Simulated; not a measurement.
TiN, response to strain

Consider TiN in the rock salt structure (space group Fm-3m, No. 225; relaxed with 0.1 eV smearing).

```
CELL_PARAMETERS angstrom
      0.00000     2.10227     2.10227
      2.10227     0.00000     2.10227
      2.10227     2.10227     0.00000
ATOMIC_POSITIONS crystal
  Ti 0.00000 0.00000 0.00000
  N  0.50000 0.50000 0.50000
```

Cartesian axes are those of the cell as printed.

Strains are applied to the cell and any free atomic positions relax; under biaxial strain the out-of-plane vector relaxes too.

Levels (PAW): PBEsol (420 eV, no spin-orbit coupling); r2SCAN (500 eV, no SOC).

Pressures by level, all at the geometries relaxed with PBEsol:

```csv
case,PBEsol,r2SCAN
base,0.0 GPa,6.3 GPa
"biaxial strain +1.22 %, plane normal [111], relaxed out of plane",-4.6 GPa,1.4 GPa
isotropic strain −1.65 %,16.6 GPa,24.0 GPa
uniaxial strain ε_zz = −1.19 %,3.8 GPa,10.3 GPa
tensor shear ε_yz = +2.63 %,0.2 GPa,6.5 GPa
```

Single points use the geometry relaxed with PBEsol. Their cutoffs differ, which shifts pressures a little. Stability against distortions was not tested. The base started in Pnma and relaxed to Fm-3m at this level. The final runs are not spin-polarised. An odd electron count without spin: TiN.
